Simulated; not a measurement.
## Effect of x(H) = 0.25, 4 atoms, P4/mmm on Rb

The reference is Rb in the bcc (W type) structure (space group Im-3m, No. 229; a = 5.7485 Å).

The other end (x = 1) is H in the bcc (W type) structure (space group Im-3m, No. 229): 2.93 Å³/atom, gap zero. This is a hypothetical atomic metal: real hydrogen at ordinary pressure consists of H₂ molecules, which lie far lower in energy. The mixing energy below is counted from the atomic metal, so it is not a formation energy from Rb and H₂, and its sign does not show that Rb takes up hydrogen in this form.

One thing is altered: H replaces 25.0 % of the Rb, ordered in a cell of 4 atoms (starting symmetry P4/mmm) and fully relaxed.

All numbers come from r2SCAN (plane waves to 500 eV, PAW, scalar-relativistic without spin-orbit coupling). Settings: 11×11×4 k-points for the changed cell, 12×12×12 for Rb and 36×36×36 for H; 0.05 eV Fermi–Dirac smearing.

```json
[
 {"quantity": "volume per atom", "base": "94.98 Å³", "changed": "52.22 Å³", "shift": "-42.76 Å³"},
 {"quantity": "density", "base": "1.49 g/cm³", "changed": "2.05 g/cm³", "shift": "+0.55 g/cm³"},
 {"quantity": "band gap", "base": "zero", "changed": "zero", "shift": "–"},
 {"quantity": "mixing energy (to 0.01 eV only: unlike meshes or grids)", "base": "–", "changed": "-0.32 eV/atom", "shift": "–"},
 {"quantity": "deviation of the volume from the linear (Vegard-type) interpolation", "base": "–", "changed": "-27.4 %", "shift": "–"}
]
```

Cost of the whole job for the changed cell (relaxation, final SCF and bands): about 6 core-minutes (a rough figure).

These are small ordered cells, not random alloys; other orderings at the same x differ. Relaxations can't break the symmetry they start with, and stability was not tested.

The program is an electronic-structure code.
